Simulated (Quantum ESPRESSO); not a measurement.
A user runs Quantum ESPRESSO on SiO2 (Cmme, 36 atoms in the cell) and asks whether the run is sound. The aim is a self-consistent single point with DFT, LDA (PZ), plane waves, GBRV 1.5 ultrasoft (LDA) pseudopotentials.

Cell that was meant: a = 8.9531 Å, b = 8.9531 Å, c = 9.8442 Å, α = 90.00°, β = 90.00°, γ = 121.53°.

Part of the input:

```fortran
/
&system
 ibrav = 0
 nat = 35
 ntyp = 2
 ecutwfc = 40
 ecutrho = 200
```

Output, abridged:

```
     Message from routine setup:
     using ibrav=0 with symmetry is DISCOURAGED, use correct ibrav instead
     G-vector sticks info
   [... lines left out ...]
        k(    4) = (  -0.5118607  -0.2864962  -0.4547366), wk =   0.5000000
        k(    5) = (  -1.0237215   0.0000000   0.0000000), wk =   0.2500000
        k(    6) = (  -1.0237215   0.0000000  -0.4547366), wk =   0.2500000

     Dense  grid:   216729 G-vectors     FFT dimensions: (  80,  80,  90)

     Smooth grid:   155105 G-vectors     FFT dimensions: (  72,  72,  75)

     Initial potential from superposition of free atoms

     starting charge     185.9927, renormalised to     186.0000
     Self-consistent Calculation

     iteration #  1     ecut=    40.00 Ry     beta= 0.40

     total energy              =    -859.53796417 Ry
     estimated scf accuracy    <       9.47840379 Ry

     iteration #  2     ecut=    40.00 Ry     beta= 0.40

     total energy              =    -861.72718058 Ry
     estimated scf accuracy    <       0.28563751 Ry

     iteration #  3     ecut=    40.00 Ry     beta= 0.40

     negative rho (up, down):  1.149E-06 0.000E+00

     total energy              =    -861.70318845 Ry
     estimated scf accuracy    <       0.11520691 Ry

   [... 9 blocks of this kind left out ...]

     iteration # 13     ecut=    40.00 Ry     beta= 0.40

     negative rho (up, down):  4.005E-06 0.000E+00

     total energy              =    -861.72279197 Ry
     estimated scf accuracy    <          1.5E-10 Ry

     iteration # 14     ecut=    40.00 Ry     beta= 0.40

     negative rho (up, down):  4.001E-06 0.000E+00
     End of self-consistent calculation

     highest occupied, lowest unoccupied level (ev):     0.6657    3.5566

!    total energy              =    -861.72279197 Ry
     estimated scf accuracy    <          3.1E-11 Ry

     convergence has been achieved in  14 iterations

     negative rho (up, down):  4.001E-06 0.000E+00

     Forces acting on atoms (cartesian axes, Ry/au):

     atom    1 type  1   force =     0.00035916   -0.00257609    0.00485756
     atom    2 type  1   force =    -0.00035916    0.00257609   -0.00485756
     atom    3 type  1   force =     0.00212654    0.00663185    0.00781640
     atom    4 type  1   force =    -0.00212654   -0.00663185   -0.00781640
     atom    5 type  1   force =    -0.00212654    0.00663185   -0.00781640
   [... lines left out ...]
     Total force =     0.103211     Total SCF correction =     0.000008
   [... lines left out ...]

     negative rho (up, down):  4.001E-06 0.000E+00
          total   stress  (Ry/bohr**3)                   (kbar)     P=      -93.68
  -0.00062930   0.00000000   0.00001951          -92.57        0.00        2.87
   0.00000000  -0.00061583   0.00000000            0.00      -90.59        0.00
   0.00001951   0.00000000  -0.00066541            2.87        0.00      -97.88

   JOB DONE.
```

**Question.** Can these results be used? Check the input.

**Answer.** The run is not sound. The fault is an atom count that does not match the list of atoms. The program trusts the stated count: too many runs off the end of the list, too few drops the atoms past the count, with only a warning in the log. Here the last oxygen was left out, so the run describes a cell with an oxygen vacancy. To fix it, make the count match the list. The run converged in 14 iterations without an error; against the sound input the pressure goes from -9.62 to -9.37 GPa, the largest force goes from 0.633 to 1.202 eV/Å and the gap on the mesh goes from 5.119 to 2.891 eV. The full log also holds: “Warning: card O     0.5000000000    0.0000000000    0.0000000000 ignored” and “c_bands:  1 eigenvalues not converged”.

The sound input it was made from differs as follows (other fixes are possible):
```diff
- nat = 35
+ nat = 36
```

With that input, the run converged in 13 iterations: free energy E − TS -12168.2326 eV; top of the valence band (on the code's own zero) -0.90 eV; gap on the k-point mesh 5.12 eV; pressure -9.62 GPa; largest force (vector length) 0.633 eV/Å (DFT, LDA (PZ), plane waves, GBRV 1.5 ultrasoft (LDA) pseudopotentials).

On the sound input: the starting cell comes from a database of computed structures (which also holds hypothetical and non-ambient phases and stackings), without a prior relaxation at this level. Its lattice was rescaled by a random factor within 2.5 % of one. With a pressure of about -10 GPa the cell is away from its equilibrium volume at this level.
